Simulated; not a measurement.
Here is the system:

Host crystal: wurtzite ZnO, with a band gap (PBE, scalar-relativistic without spin-orbit coupling).

End structure of SiH3 on the 1x1 (10-10) surface of wurtzite ZnO (cut with top plane O + Zn), one in a 2x1 cell, started at the site 'bridge Zn-Zn (span 3.3 Å)':

```yaml
crystal:
  lattice:
    - [6.55898, 0.00000, 0.00000]
    - [0.00000, 5.29379, 0.00000]
    - [0.00000, 0.00000, 28.50000]
  atoms:
    - { symbol: O, position: [0.25000, 0.37743, 0.33452] }
    - { symbol: O, position: [0.75000, 0.37743, 0.33452] }
    - { symbol: Zn, position: [0.25000, 0.03125, 0.34633] }
    - { symbol: Zn, position: [0.75000, 0.03125, 0.34633] }
    - { symbol: O, position: [0.00000, 0.87215, 0.36753] }
    - { symbol: O, position: [0.50000, 0.87215, 0.36753] }
    - { symbol: Zn, position: [0.00000, 0.49479, 0.36289] }
    - { symbol: Zn, position: [0.50000, 0.49479, 0.36289] }
    - { symbol: O, position: [0.00000, 0.37176, 0.43285] }
    - { symbol: O, position: [0.50000, 0.37176, 0.43285] }
    - { symbol: Zn, position: [0.00000, 0.99599, 0.43628] }
    - { symbol: Zn, position: [0.50000, 0.99599, 0.43628] }
    - { symbol: O, position: [0.25000, 0.87015, 0.46746] }
    - { symbol: O, position: [0.75000, 0.87015, 0.46746] }
    - { symbol: Zn, position: [0.25000, 0.49048, 0.46515] }
    - { symbol: Zn, position: [0.75000, 0.49048, 0.46515] }
    - { symbol: O, position: [0.25000, 0.37055, 0.53326] }
    - { symbol: O, position: [0.75000, 0.37206, 0.53330] }
    - { symbol: Zn, position: [0.25000, 0.99137, 0.53370] }
    - { symbol: Zn, position: [0.74999, 0.99348, 0.53367] }
    - { symbol: O, position: [0.99819, 0.87423, 0.56890] }
    - { symbol: O, position: [0.50181, 0.87423, 0.56891] }
    - { symbol: Zn, position: [0.00026, 0.49658, 0.56378] }
    - { symbol: Zn, position: [0.49975, 0.49659, 0.56378] }
    - { symbol: O, position: [0.00178, 0.37715, 0.63402] }
    - { symbol: O, position: [0.49824, 0.37714, 0.63403] }
    - { symbol: Zn, position: [0.01653, 0.00250, 0.63430] }
    - { symbol: Zn, position: [0.48344, 0.00250, 0.63431] }
    - { symbol: O, position: [0.24997, 0.88261, 0.66984] }
    - { symbol: O, position: [0.75000, 0.88502, 0.67321] }
    - { symbol: Zn, position: [0.25001, 0.53308, 0.65782] }
    - { symbol: Zn, position: [0.75002, 0.51139, 0.65710] }
    - { symbol: Si, position: [0.75002, 0.94046, 0.73184] }
    - { symbol: H, position: [0.93564, 0.08537, 0.74551] }
    - { symbol: H, position: [0.56424, 0.08499, 0.74554] }
    - { symbol: H, position: [0.75068, 0.69048, 0.75655] }
```

Slab: 36 atoms, 9.4 Å thick at the start under the adsorbate (thin: gaps and levels are the slab's own); k 3x4x1, smearing 0.01 eV, dipole-corrected; 16 atoms held, the rest relaxed; no symmetry held; spin-polarised, no spin-orbit, no U, no dispersion correction. The starting moment vanished. At the end it is bonded to O. In PBE this state lies 0.05 eV over the lowest of the starts that converged ('top Zn #2').

A negative adsorption energy means that the adsorbate is more stable on the surface than in its reference.

Give the change of the step from the bottom to the top vacuum level, against the clean slab at the level PBE.

-1.34 eV

Estimate the adsorption energy against SiH4(g) − ½ H2(g) that PBE returns for this input.

-0.43 eV
